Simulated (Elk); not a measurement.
Input and output of a self-consistent single point for FeIr (R3m, 2 atoms in the cell) (Elk).

Computed with PBEsol, all-electron FP-LAPW, Elk's shipped species files, default APW+lo basis run with Elk.

```xyz
2
Lattice="1.3516 0.7804 4.2285 -1.3516 0.7804 4.2285 0.0000 -1.5607 4.2285" Properties=species:S:1:pos:R:3 pbc="T T T"
Fe     0.0000     0.0000     0.0500
Ir     0.0000     0.0000     6.3428
```
Moments meant for the start (each program seeds them in its own way; μB, in the order of the atoms Fe Ir): 4.0 1.0.

Reference input (self-consistent single point, DFT, PBEsol, all-electron FP-LAPW, Elk's shipped species files, default APW+lo basis): xctype = 22; spinpol = true; swidth = 0.00367493 Ha; ngridk = 5 5 5; reducebf = 0.5; nempty = 8 per atom; maxscl = 100; bfcmt = [[0.0, 0.0, -4.0], [0.0, 0.0, -1.0]]. This run's input differs from it in these lines:

```diff
@@ -11,2 +11,5 @@
   0.5
+
+gmaxvr
+  4.2
```

Output, abridged:

```
│ Self-consistent loop started │
│ Loop number : 1 │
 total energy                :     -19110.5320468
 total moment                :    3.717896099
│ Loop number : 2 │
 total energy                :     -19111.7763225
 total moment                :    3.736322177
RMS change in Kohn-Sham potential (target) :    2.429139077     (  0.1000000000E-05)
Absolute change in total energy (target)   :    1.244275690     (  0.1000000000E-03)
│ Loop number : 3 │
 total energy                :     -19099.9373197
 total moment                :    3.176146527
RMS change in Kohn-Sham potential (target) :    2.406793817     (  0.1000000000E-05)
   [... lines left out ...]
│ Loop number : 98 │
 total energy                :     -18960.8770958
 total moment                :   0.2279172238E-01
RMS change in Kohn-Sham potential (target) :    2.243244804     (  0.1000000000E-05)
Absolute change in total energy (target)   :    231.4286714     (  0.1000000000E-03)
│ Loop number : 99 │
 total energy                :     -18951.9641827
 total moment                :   0.3117459936E-01
RMS change in Kohn-Sham potential (target) :    1.226771226     (  0.1000000000E-05)
Absolute change in total energy (target)   :    48.94425467     (  0.1000000000E-03)
│ Loop number : 100 │
Reached self-consistent loops maximum

Energies :
 Fermi                       :      1.59569767294
 xc effective B-field        :    -0.297258921082E-04
 external B-field            :      0.00000000000
 total energy                :     -18747.0475091
 (external B-field energy excluded from total)

Density of states at Fermi energy :    112.7669766
 (states/Hartree/unit cell)

   [... lines left out ...]
Estimated indirect band gap :   0.1357159064E-03
Estimated direct band gap   :   0.1357159064E-03
   [... lines left out ...]

Charges :
 core                        :    58.00000000
 valence                     :    45.00000000
 interstitial                :    3.581297567
 muffin-tins (core leakage)
  species :    1 (Fe)
   atom    1                 :    27.13068817     ( -0.4103384299E-12)
  species :    2 (Ir)
   atom    1                 :    72.28801427     (  0.1488036065E-04)
 total in muffin-tins        :    99.41870243
 total calculated charge     :    102.9955554
 total charge                :    103.0000000
 error                       :   0.4444580648E-02

Moments :
 interstitial                :   0.1185196320E-02
 muffin-tins
  species :    1 (Fe)
   atom    1                 :  -0.2813016450E-01
  species :    2 (Ir)
   atom    1                 :   0.3547235235E-01
 total in muffin-tins        :   0.7342187848E-02
 total moment                :   0.8527384167E-02

│ Self-consistent loop stopped │
```

The run ended unconverged after 100 iterations, so its final energy, moments and gap have no physical meaning. The cutoff for the density and potential is too low here: Elk raised the requested gmaxvr of 4.2 to 5.78 1/bohr, which still fails, while the reference input, with gmaxvr at 12 1/bohr, converged in 29 iterations.

The starting cell comes from a database of computed structures (which also holds hypothetical and non-ambient phases and stackings), without a prior relaxation at this level. Its lattice was rescaled by up to half a per cent. One atom was moved a little off its site on purpose. Spin-orbit coupling is off. Values depend on the basis (sphere radii, cutoffs, local orbitals), which need not be converged.

Cost on one core of a shared machine: roughly 80 s.
